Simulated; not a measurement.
## Response to strain in BeTe

Consider BeTe in the zinc blende structure (space group F-43m, No. 216; a = 5.657 Å). Axes: x, y, z lie along the cube axes.

Strains are applied to the cell and any free atomic positions relax; under biaxial strain the out-of-plane vector relaxes too.

Level of theory: plane-wave PAW DFT at the r2SCAN level (unnamed code 500 eV), no spin-orbit coupling.

Candidates:
(a) biaxial strain −1.25 %, plane normal [111], relaxed out of plane
(b) biaxial strain −1.67 %, plane normal [111], relaxed out of plane
(c) biaxial strain −2.50 %, plane normal [111], relaxed out of plane

Notes on the quantities. energy relative to the base: free energy F.

Task: Order them by energy relative to the base, highest first.

Result: (c) biaxial strain −2.50 %, plane normal [111], relaxed out of plane (+14 meV/atom), (b) biaxial strain −1.67 %, plane normal [111], relaxed out of plane (+5.9 meV/atom), (a) biaxial strain −1.25 %, plane normal [111], relaxed out of plane (+3.3 meV/atom)

Whether these cells are dynamically stable was not tested.
